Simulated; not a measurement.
System: interstitial H in wurtzite BeO (charge state -1). The step: H moves alone to another site; the atom moves 2.18 Å along (0.00, 0.00, 0.50) of the unit cell; the moving atom starts with neighbours 3 Be at 1.45; 3 O at 2.02, 3 O at 2.04 Å and ends with 3 Be at 1.45; 3 O at 2.02, 3 O at 2.04 Å. A PBE band (plane-wave PAW, the Γ point alone, 72 host sites, 32 SCF runs with any check of the saddle's order, static, no finite-size correction) gives a forward barrier of 1.76 eV. The saddle point's order was not checked, and it lies on a symmetry element of the cell, where a band can be held. The charge state is imposed; whether it is stable for some Fermi level was not computed. Sites that were not tried may lie lower.

Single points at the band's start and saddle point can refine it. Rough cost of one point, in units of the band's mean SCF on the same machine:

| Level | Cost of one point |
|---|---|
| PBE, a 2×2×2 k-point mesh shifted by half a step along c | about 6 |
| r2SCAN at 500 eV, the Γ point alone | about 4 |

Task: Which of these move the barrier by more than 0.1 eV, and how far does each move it?

Result: PBE, a 2×2×2 k-point mesh shifted by half a step along c: +0.08 eV; r2SCAN at 500 eV, the Γ point alone: +0.13 eV. Each functional is compared with PBE at the same k-points.

The program is a first-principles code.
